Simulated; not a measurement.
# How far to go with the k-point mesh: KF (I4mm, 2 atoms in the cell)

```
KF
1.0
    0.00000     2.68838     2.68838
    2.68838     0.00000     2.68838
    2.68838     2.68838     0.00000
K F
1 1
Cartesian
  0.00000   0.00000   0.05000
  2.68838   2.68838   2.68838
```

Level of theory: PBE (plane waves, PAW).

Base settings: basis.ecutwfc = 30.9 Ry; kpoints.mp_grid.grid = 8 8 8; hamiltonian.xc = pbe; hamiltonian.pseudopotentials = {kind: paw} (the program's default PAW files); scf.occupations.method = fermi_dirac; scf.occupations.width = 0.0037 Ry.

The second cell is the first with its lattice scaled by 0.98.

Only quantities that move along the ladder and can be compared are tabulated.

The count of work is k-points × plane waves × bands × iterations; it is no time. 

The starting cell has typed, rounded lattice constants, without a prior relaxation at this level. Its lattice was rescaled by up to half a per cent. One atom was moved a little off its site on purpose. The program's pressure includes its estimate of the finite-basis (Pulay) stress.

| kpoints.mp_grid.grid | free energy less the last step's (meV/atom) | energy of the compressed cell less the first (meV/atom) | pressure (GPa) | largest difference of a force vector from the last step's (eV/Å) | gap on the mesh (eV) | count of work / last |
|---|---|---|---|---|---|---|
| 2 2 2 | 10.46 | 13.69 | 0.87 | 0.008 | 6.063 | 0.0043 |
| 3 3 3 | 0.69 | 13.07 | 0.79 | 0.000 | 6.085 | 0.0064 |
| 4 4 4 | -0.03 | 13.38 | 0.79 | 0.000 | 6.086 | 0.014 |
| 5 5 5 | -0.01 | 13.25 | 0.79 | 0.000 | 6.086 | 0.019 |
| 6 6 6 | 0.03 | 13.27 | 0.78 | 0.000 | 6.086 | 0.032 |
| 7 7 7 | -0.01 | 13.28 | 0.79 | 0.000 | 6.086 | 0.043 |
| 8 8 8 | -0.02 | 13.31 | 0.79 | 0.000 | 6.086 | 0.063 |
| 9 9 9 | 0.01 | 13.31 | 0.79 | 0.000 | 6.086 | 0.080 |
| 10 10 10 | 0.02 | 13.27 | 0.79 | 0.000 | 6.086 | 0.11 |
| 11 11 11 | 0.02 | 13.25 | 0.79 | 0.000 | 6.086 | 0.13 |
| 12 12 12 | 0.01 | 13.26 | 0.79 | 0.000 | 6.086 | 0.17 |
| 14 14 14 | 0.01 | 13.29 | 0.78 | 0.000 | 6.086 | 0.26 |
| 15 15 15 | -0.01 | 13.29 | 0.79 | 0.000 | 6.086 | 0.31 |
| 17 17 17 | 0.00 | 13.28 | 0.79 | 0.000 | 6.086 | 0.43 |
| 19 19 19 | 0.00 | 13.30 | 0.79 | 0.000 | 6.086 | 0.59 |
| 21 21 21 | 0.00 | 13.28 | 0.79 | 0.000 | 6.086 | 0.78 |
| 23 23 23 | 0.00 | 13.29 | 0.79 | 0.000 | 6.086 | 1.0 |

Coarsest kpoints.mp_grid.grid that holds the free energy within 5 meV/atom of the last step, with all finer ones: 3 3 3, at 0.0064 of the last step's count of work; the step before is off by 10 meV/atom.

The energy difference between the two cells stays within 1 meV/atom of the last step's from 2 2 2 on, the total only from 3 3 3 on: much of the error is common to both cells and cancels.

Keys are those of the program.
